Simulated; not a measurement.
Take CsPbCl$_{3}$ in the cubic perovskite structure (space group Pm-3m, No. 221; a = 5.619 Å) as the base. Axes: x, y, z lie along the cube axes.

The values are results of PBEsol (PAW; 420 eV plane waves; scalar-relativistic without spin-orbit coupling), not measurements.

Modification: uniaxial strain ε_zz = +0.60 %, all other strain components held at zero, atoms relaxed at fixed cell.

Task: Predict the stress tensor and what it implies for the stiffness.

Result: Stress of the strained cell less that of the base (GPa, compression positive):
```
  -0.05    0.00    0.00
   0.00   -0.05    0.00
   0.00    0.00   -0.34
```

Then −Δσ_ii/ε with ε = 0.0060 gives relaxed-ion elastic constants: C33 ≈ 57 GPa.

Stability against distortions was not tested. Many cubic perovskites are stable only at high temperature; tilts and polar distortions were not tested. This is not the structure that CsPbCl3 has at room temperature and ambient pressure.
